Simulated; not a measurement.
Density of states of Sb2Se3 (Pnma, 20 atoms in the cell).

```yaml
crystal:
  lattice:
    - [12.48569, 0.00000, 0.00000]
    - [0.00000, 4.04158, 0.00000]
    - [0.00000, 0.00000, 11.83077]
  atoms:
    - { symbol: Sb, position: [0.14032, 0.75000, 0.03809] }
    - { symbol: Sb, position: [0.85968, 0.25000, 0.96191] }
    - { symbol: Sb, position: [0.35968, 0.25000, 0.53809] }
    - { symbol: Sb, position: [0.64032, 0.75000, 0.46191] }
    - { symbol: Sb, position: [0.03381, 0.25000, 0.32959] }
    - { symbol: Sb, position: [0.96619, 0.75000, 0.67041] }
    - { symbol: Sb, position: [0.46619, 0.75000, 0.82959] }
    - { symbol: Sb, position: [0.53381, 0.25000, 0.17041] }
    - { symbol: Se, position: [0.94835, 0.75000, 0.12753] }
    - { symbol: Se, position: [0.05165, 0.25000, 0.87247] }
    - { symbol: Se, position: [0.55165, 0.25000, 0.62753] }
    - { symbol: Se, position: [0.44835, 0.75000, 0.37247] }
    - { symbol: Se, position: [0.20533, 0.25000, 0.19210] }
    - { symbol: Se, position: [0.79467, 0.75000, 0.80790] }
    - { symbol: Se, position: [0.29467, 0.75000, 0.69210] }
    - { symbol: Se, position: [0.70533, 0.25000, 0.30790] }
    - { symbol: Se, position: [0.62735, 0.75000, 0.05410] }
    - { symbol: Se, position: [0.37265, 0.25000, 0.94590] }
    - { symbol: Se, position: [0.87265, 0.25000, 0.55410] }
    - { symbol: Se, position: [0.12735, 0.75000, 0.44590] }
```

Method of the run: PBE, PAW files (plane waves).

SCF settings: kpoints.mp_grid.grid = 1 3 1; hamiltonian.xc = pbe; hamiltonian.pseudopotentials = {kind: paw} (the program's default PAW files); scf.occupations.method = fixed. Keys of the DOS step: output.dos.nscf_kmesh.grid = 2 5 2; output.dos.method = {smearing: {sigma: 0.1}} eV.

The starting cell comes from a database of computed structures (which also holds hypothetical and non-ambient phases and stackings), without a prior relaxation at this level. Its lattice was rescaled by a random factor within 2.5 % of one. Spin-orbit coupling is off.

Total DOS (both spins), as means of the tabulated values in each energy bin; the zero is the program's Fermi level or highest filled level, and the curve is cut to this window:

```
E (eV) | states/eV/cell
    -7.75 | ##### 3.49
    -7.25 | ##### 3.37
    -6.75 |  0.29
    -6.25 |  0.00
    -5.75 |  0.00
    -5.25 |  0.00
    -4.75 | ######## 5.95
    -4.25 | ############ 8.55
    -3.75 | ###################### 15.7
    -3.25 | ################### 13.5
    -2.75 | ######################### 18.3
    -2.25 | ####################### 16.9
    -1.75 | ################## 13.4
    -1.25 | ####################### 16.5
    -0.75 | ############################## 21.7
    -0.25 | ################## 13.3
     0.25 |  0.25
     0.75 | # 0.61
     1.25 | ###### 4.61
     1.75 | ############### 10.6
```

The gap on the SCF mesh is 1.22 eV. This mesh is too coarse for the band edges: the denser DOS mesh has states between 0.5 and 1.0 eV, so the PBE gap of this cell is smaller.

Keys are those of the program.
